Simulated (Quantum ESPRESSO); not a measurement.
Input and output of a self-consistent single point for In₂HgTe₄ (I-4, 7 atoms in the cell) (Quantum ESPRESSO).

Method: vdW-DF2, GBRV 1.5 ultrasoft (PBE) pseudopotentials (plane waves; Quantum ESPRESSO).

```
CELL_PARAMETERS angstrom
     -3.09300     3.09300     6.18500
      3.09300    -3.09300     6.18500
      3.09300     3.09300    -6.18500
ATOMIC_POSITIONS crystal
  In 0.75000 0.25000 0.50000
  Hg 0.00000 0.00000 0.00000
  Te 0.36500 0.40500 0.50000
  Te 0.59500 0.09500 0.96000
  Te 0.90500 0.86500 0.50000
  Te 0.13500 0.63500 0.04000
  In 0.50000 0.50000 0.00000
```

Reference input (self-consistent single point, DFT, PBEsol, plane waves, GBRV 1.5 ultrasoft (PBESOL) pseudopotentials): ecutwfc = 40 Ry; ecutrho = 200 Ry; occupations = smearing; smearing = cold; degauss = 0.0036749 Ry; potentials = {In: in_pbesol_v1.4.uspp.F.UPF, Hg: hg_pbesol_v1.uspp.F.UPF, Te: te_pbesol_v1.uspp.F.UPF}; K_POINTS = automatic 3 3 3 0 0 0; conv_thr = 1e-11 Ry. This run's input differs from it in these lines:

```diff
@@ -17,2 +17,3 @@
    degauss = 0.0036749
+   input_dft = 'vdw-df2'
 /
@@ -22,5 +23,5 @@
 ATOMIC_SPECIES
-In   114.8180  in_pbesol_v1.4.uspp.F.UPF
-Hg   200.5920  hg_pbesol_v1.uspp.F.UPF
-Te   127.6000  te_pbesol_v1.uspp.F.UPF
+In   114.8180  in_pbe_v1.4.uspp.F.UPF
+Hg   200.5920  hg_pbe_v1.uspp.F.UPF
+Te   127.6000  te_pbe_v1.uspp.F.UPF
 ATOMIC_POSITIONS {alat}
```

Log, with long lists cut:

```
     Self-consistent Calculation

     iteration #  1     ecut=    40.00 Ry     beta= 0.70

     total energy              =    -482.19229842 Ry
     estimated scf accuracy    <       4.53576680 Ry

     iteration #  2     ecut=    40.00 Ry     beta= 0.70

     total energy              =    -483.33904379 Ry
     estimated scf accuracy    <       8.72088158 Ry

     iteration #  3     ecut=    40.00 Ry     beta= 0.70

     total energy              =    -484.92762699 Ry
     estimated scf accuracy    <       0.09536247 Ry

   [... 9 blocks of this kind left out ...]

     iteration # 13     ecut=    40.00 Ry     beta= 0.70

     total energy              =    -484.95303972 Ry
     estimated scf accuracy    <          2.1E-11 Ry

     iteration # 14     ecut=    40.00 Ry     beta= 0.70
     End of self-consistent calculation

     the Fermi energy is     6.3124 ev

!    total energy              =    -484.95303972 Ry
     estimated scf accuracy    <          2.5E-12 Ry
     smearing contrib. (-TS)   =       0.00000000 Ry
     internal energy E=F+TS    =    -484.95303972 Ry

     convergence has been achieved in  14 iterations

     Forces acting on atoms (cartesian axes, Ry/au):

     atom    1 type  1   force =     0.00000000    0.00000000    0.00000000
     atom    2 type  2   force =     0.00000000    0.00000000    0.00000000
     atom    3 type  3   force =     0.03240074   -0.01856161    0.02961465
     atom    4 type  3   force =    -0.01856161   -0.03240074   -0.02961465
     atom    5 type  3   force =    -0.03240074    0.01856161    0.02961465
   [... lines left out ...]

     Total force =     0.095318     Total SCF correction =     0.000002

          total   stress  (Ry/bohr**3)                   (kbar)     P=       91.86
   0.00062762   0.00000000   0.00000000           92.33        0.00        0.00
   0.00000000   0.00062762   0.00000000            0.00       92.33        0.00
   0.00000000   0.00000000   0.00061811            0.00        0.00       90.93

   JOB DONE.
```

The run converged in 14 iterations. Against the reference run the pressure goes from 2.37 to 9.19 GPa, the largest force goes from 0.599 to 1.225 eV/Å and the gap on the mesh goes from 0.648 to 0.630 eV.

The starting cell comes from a database of published, mostly measured structures (it also holds non-ambient and calculated ones), without a prior relaxation at this level. Spin-orbit coupling is off. With a pressure of about 9 GPa the cell is away from its equilibrium volume at this level. Forces in this geometry exceed 1 eV/Å.

Cost on one core of a shared machine: roughly 3 min.
